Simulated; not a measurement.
Defect migration in polar orthorhombic ZrO2 with all lengths changed by -1 %: interstitial H, charge state +1. Level of theory: PBE, PAW (plane waves to 420 eV).

Settings: 96 host sites, the strained lattice (strain from the relaxed PBE one, atoms relaxed), the Γ point alone, smearing 0.01 eV, spin-restricted, no image-charge correction. No zero-point or tunnelling terms. The host's phase is taken as given; its stability against other phases was not computed. The charge state is imposed; whether it is stable for some Fermi level was not computed. Sites that were not tried may lie lower. The start lies 0.20 eV above the lowest site run (PBE).

Barriers: single points on a 2×2×2 k-point mesh shifted by half a step at the bands' geometries.

Relaxed starting cell (atoms counted from 1):

```xyz
97
Lattice="10.5411 0.0000 0.0000 0.0000 10.0939 0.0000 0.0000 0.0000 10.1539" Properties=species:S:1:pos:R:3 pbc="T T T"
Zr     2.7877     3.7024     1.3193
Zr     2.7749     3.7244     6.3986
Zr     2.7875     8.7447     1.2916
Zr     2.8202     8.7504     6.3797
Zr     8.0717     3.6993     1.2909
Zr     8.0692     3.6994     6.3801
Zr     8.0686     8.7522     1.3073
Zr     8.1862     8.6134     6.4299
Zr     5.0959     3.7123     3.8556
Zr     5.1055     3.7339     8.9553
Zr     5.0766     8.7165     3.7785
Zr     5.1169     8.7573     8.9207
Zr    10.3712     3.7005     3.8490
Zr    10.3706     3.6955     8.9146
Zr    10.3820     8.7458     3.8378
Zr    10.3924     8.7560     8.9404
Zr     2.4631     1.3518     3.8489
Zr     2.4578     1.3534     8.9367
Zr     2.4641     6.4075     3.8289
Zr     2.4740     6.4058     8.9236
Zr     7.7457     1.3825     3.7796
Zr     7.7365     1.3412     8.9224
Zr     7.7348     6.3939     3.8299
Zr     7.7424     6.3832     8.9438
Zr     0.1627     1.3543     1.3047
Zr     0.1633     1.3460     6.3865
Zr     0.1562     6.3958     1.3068
Zr     0.2040     6.3744     6.3752
Zr     5.4227     1.3542     1.3082
Zr     5.3435     1.4604     6.4478
Zr     5.4312     6.4039     1.2924
Zr     5.4460     6.4099     6.3771
O      4.5753     4.6872     0.6329
O      4.5913     4.6859     5.7180
O      4.5766     9.7306     0.6258
O      4.6635     9.7667     5.6702
O      9.8420     4.6909     0.6096
O      9.8637     4.6546     5.7123
O      9.8508     9.7345     0.6216
O      9.8388     9.7181     5.7023
O      3.3166     4.6808     3.1729
O      3.3222     4.7030     8.2411
O      3.3209     9.7268     3.1500
O      3.3419     9.7614     8.2105
O      8.5878     4.6799     3.1596
O      8.5859     4.6770     8.2346
O      8.5976     9.7392     3.1612
O      8.6069     9.7232     8.2258
O      0.6893     0.3672     3.1608
O      0.6902     0.3651     8.2353
O      0.6813     5.4113     3.1641
O      0.7005     5.4020     8.2248
O      5.9759     0.3540     3.1640
O      5.9500     0.3854     8.2382
O      5.9482     5.4234     3.1666
O      5.9541     5.4247     8.2418
O      1.9341     0.3613     0.6106
O      1.9608     0.3649     5.7005
O      1.9440     5.4169     0.6281
O      1.9602     5.4232     5.6817
O      7.2139     0.3703     0.6221
O      7.1794     0.2840     5.7050
O      7.2059     5.4107     0.6218
O      7.2219     5.4201     5.6917
O      1.4005     2.7242     2.5899
O      1.4018     2.7206     7.6644
O      1.3955     7.7773     2.5775
O      1.4305     7.7775     7.6542
O      6.6699     2.7420     2.5754
O      6.6683     2.7316     7.6585
O      6.6604     7.7688     2.5716
O      6.7048     7.7637     7.6665
O      1.2176     2.7302     0.0512
O      1.2073     2.7198     5.1275
O      1.2243     7.7683     0.0459
O      1.2467     7.7825     5.1190
O      6.4947     2.7246     0.0456
O      6.4818     2.6835     5.1265
O      6.4967     7.7762     0.0440
O      6.5350     7.8172     5.1186
O      3.8521     2.3276     0.0651
O      3.8282     2.3499     5.1498
O      3.8628     7.3821     0.0312
O      3.8858     7.3878     5.1025
O      9.1304     2.3222     0.0416
O      9.0970     2.2892     5.1230
O      9.1295     7.3773     0.0507
O      9.1822     7.3119     5.1217
O      4.0436     2.3206     2.6076
O      4.0195     2.3688     7.6977
O      4.0147     7.3516     2.5560
O      4.0642     7.3920     7.6488
O      9.3042     2.3277     2.5759
O      9.3060     2.3171     7.6553
O      9.3017     7.3756     2.5871
O      9.3483     7.3447     7.6768
H      6.3945    -0.3003     5.5095
```
Cell charge +1.

End state 1 differs by these moves (Å; atoms that move under 0.08 Å are left out):

| atom | element | Δx | Δy | Δz |
|---|---|---|---|---|
| 4 | Zr | -0.11 | -0.11 | 0.07 |
| 8 | Zr | -0.12 | 0.14 | -0.04 |
| 30 | Zr | 0.21 | 0.03 | -0.02 |
| 36 | O | -0.12 | 0.05 | 0.04 |
| 58 | O | 0.07 | -0.03 | -0.03 |
| 62 | O | 0.02 | 0.10 | 0.00 |
| 78 | O | 0.07 | 0.10 | 0.00 |
| 82 | O | 0.07 | -0.07 | -0.03 |
| 88 | O | -0.07 | 0.07 | 0.01 |
| 97 | H | -2.63 | 0.61 | 0.00 |

### Question
What is the computed forward and backward barriers to end state 1 (PBE, PAW)?

### Answer
forward 0.76 eV, backward 0.76 eV; at the saddle point atom 97 has neighbours O at 1.00, O at 1.82, O at 1.98; Zr at 2.08, Zr at 2.14 Å. The saddle point's order was not checked.
